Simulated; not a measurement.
```xyz
30
Lattice="4.2144 0.0000 0.0000 -2.1072 3.6497 0.0000 0.0000 0.0000 48.0805" Properties=species:S:1:pos:R:3 pbc="T T T"
Ga     0.0000     0.0000    -0.2010
P      0.0000     0.0000     2.1871
Ga     0.0000     2.4332     2.8855
P      0.0000     2.4332     5.2741
Ga     2.1072     1.2166     5.9728
P      2.1072     1.2166     8.3614
Ga     0.0000     0.0000     9.0603
P      0.0000     0.0000    11.4490
Ga     0.0000     2.4332    12.1481
P      0.0000     2.4332    14.5369
Ga     2.1072     1.2166    15.2362
P      2.1072     1.2166    17.6252
Ga     0.0000     0.0000    18.3247
P      0.0000     0.0000    20.7137
Ga     0.0000     2.4332    21.4131
P      0.0000     2.4332    23.8022
Ga     2.1072     1.2166    24.5026
P      2.1072     1.2166    26.8920
Ga     0.0000     0.0000    27.5906
P      0.0000     0.0000    29.9733
In     0.0000     2.4332    30.8374
P      0.0000     2.4332    33.4095
In     2.1072     1.2166    34.2788
P      2.1072     1.2166    36.8510
In     0.0000     0.0000    37.7206
P      0.0000     0.0000    40.2927
In     0.0000     2.4332    41.1612
P      0.0000     2.4332    43.7322
In     2.1072     1.2166    44.6015
P      2.1072     1.2166    47.1828
```

Methods: PBE (plane waves to 420 eV, PAW); HSE06 (plane waves to 420 eV, PAW). Geometries and values that name no level are of the first. No spin–orbit coupling; PBE gaps are too small against experiment. Its k-point mesh 9×9×1, Fermi–Dirac width 0.01 eV. HSE06 ran on meshes of its own (6×6×2); its edges and gaps are taken over the mesh and over extra points off it, mostly where PBE has its edges.

Q: This cell holds two materials in layers. Name them, and give its gap and band alignment.

A: A (111) superlattice of 10 double layers of GaP and 5 of InP (both in the zinc blende type), in-plane lattice that of InP; the cell holds Ga10P15In5. Offsets are the edge of InP less that of GaP.
| Quantity | Result |
|---|---|
| strain of bulk GaP held on this lattice, in plane and along the normal | +8.24 %, then -2.85 % |
| PBE gap of the superlattice over the mesh and listed points off it | 0.16 eV |
| slope of the mean potential energy in GaP | -1.3 MV/cm × e |
| slope of the mean potential energy in InP | +2.6 MV/cm × e |
| valence offset, InP less GaP (PBE) | +0.06 eV |
| conduction offset, InP less GaP (PBE) | +0.28 eV |
| valence offset, InP less GaP (HSE06 edges on the PBE line-up) | +0.04 eV |
| conduction offset, InP less GaP (HSE06 edges on the PBE line-up) | +0.35 eV |
